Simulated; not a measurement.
A stack in vacuum: Ir-slab (2×2) on TiC(111), Ti-ended-slab (√3×√3), started at antiparallel, shifted by (2/3,1/3) (with Ti of the lower layer towards Ir of the upper; layers strained to one cell); the local minimum reached from a spacing of 2.6 Å, and another start can end elsewhere.

These are PBE+D3(BJ) (plane waves to 420 eV, PAW) values and carry that method's errors. Spin–orbit coupling is left out; the runs are not spin-polarised. Its k-point mesh 7×7×1, Fermi–Dirac width 0.05 eV. A dipole correction is on.

Problem. Predict its spacing and binding.

Solution. 
- gap between facing atomic planes: 2.26 Å
- step of the vacuum level across the stack (top less bottom): +0.91 eV
- in-plane strain of Ir-slab against the same thin slab relaxed alone: -1.1 %
- interaction energy of the frozen layers: -421.2 meV/Å²
- interaction energy without the D3 term at this geometry: -315.7 meV/Å²
- work functions of the lower and upper faces: 4.59 and 5.50 eV
